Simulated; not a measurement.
**Short convergence ladders for MgPd5 (R3, 6 atoms in the cell)**

```yaml
crystal:
  lattice:
    - [2.41505, 1.39433, 4.57238]
    - [-2.41505, 1.39433, 4.57238]
    - [0.00000, -2.78865, 4.57238]
  atoms:
    - { symbol: Mg, position: [0.00364, 0.00364, 0.00364] }
    - { symbol: Pd, position: [0.50000, 0.83166, 0.16834] }
    - { symbol: Pd, position: [0.16834, 0.50000, 0.83166] }
    - { symbol: Pd, position: [0.83166, 0.16834, 0.50000] }
    - { symbol: Pd, position: [0.33173, 0.33173, 0.33173] }
    - { symbol: Pd, position: [0.66827, 0.66827, 0.66827] }
```

Base method: PBEsol, default PAW files made with PBE (plane waves).

Base settings: basis.ecutwfc = 420 eV; kpoints.mp_grid.grid = 7 7 7; hamiltonian.xc = pbesol; hamiltonian.pseudopotentials = {kind: paw} (the program's default PAW files); scf.occupations.method = gaussian; scf.occupations.width = 0.1 eV.

The count of work is k-points × plane waves × bands × iterations; it is no time. 

**The k-point mesh at a smearing width of 0.02 eV**

In this ladder: scf.occupations.width = 0.02 eV.

Only quantities that move along the ladder and can be compared are tabulated.

```csv
kpoints.mp_grid.grid,free energy less the last step's (meV/atom),pressure (GPa),largest difference of a force vector from the last step's (eV/Å),count of work / last
3 3 3,-16.84,-6.50,0.089,0.0076
5 5 5,1.62,-5.97,0.050,0.029
8 8 8,-0.76,-5.95,0.007,0.11
11 11 11,0.09,-5.95,0.005,0.29
16 16 16,0.00,-5.94,0.000,1.0
```

Coarsest kpoints.mp_grid.grid that holds the free energy within 1 meV/atom of the last step, with all finer ones: 8 8 8, at 0.11 of the last step's count of work; the step before is off by 1.6 meV/atom.

Coarsest kpoints.mp_grid.grid that holds the forces within 0.02 eV/Å of the last step, with all finer ones: 8 8 8, at 0.11 of the last step's count of work; the step before is off by 0.050 eV/Å.

Coarsest kpoints.mp_grid.grid that holds the pressure within 0.05 GPa of the last step, with all finer ones: 5 5 5, at 0.029 of the last step's count of work; the step before is off by 0.55 GPa.

**The width of Fermi-Dirac smearing**

In this ladder: kpoints.mp_grid.grid = 12 12 12; scf.occupations.method = fermi_dirac.

Narrow widths need finer meshes than wide ones; the first ladder shows little mesh error left at 11 11 11 even at a width of 0.02 eV.

Only energies are tabulated here.

| scf.occupations.width | free energy less the last step's (meV/atom) | energy extrapolated to zero width less the last step's (meV/atom) |
|---|---|---|
| 1 eV | -1235.19 | -103.21 |
| 0.5 eV | -334.08 | -33.65 |
| 0.3 eV | -122.58 | -15.74 |
| 0.1 eV | 0.00 | 0.00 |

Widest scf.occupations.width that holds the energy extrapolated to zero width within 2 meV/atom: not settled: the last two steps still differ by 16 meV/atom, over half the tolerance, so the ladder does not show it.

Widest scf.occupations.width that holds the free energy within 5 meV/atom: not settled: the last two steps still differ by 120 meV/atom, over half the tolerance, so the ladder does not show it.

The extrapolation to zero width removes most of the smearing's effect on the energy.

On the base run: the starting cell comes from a database of computed structures (which also holds hypothetical and non-ambient phases and stackings), without a prior relaxation at this level. Its lattice was rescaled by up to half a per cent. One atom was moved a little off its site on purpose. Spin polarisation is off. In the base run, with a pressure of about -6 GPa the cell is away from its equilibrium volume at this level. The program's pressure includes its estimate of the finite-basis (Pulay) stress.

Left out of this page: 2 runs of the series outside the window shown, repeating another row's setting, or not comparable.

Keys are those of the program.
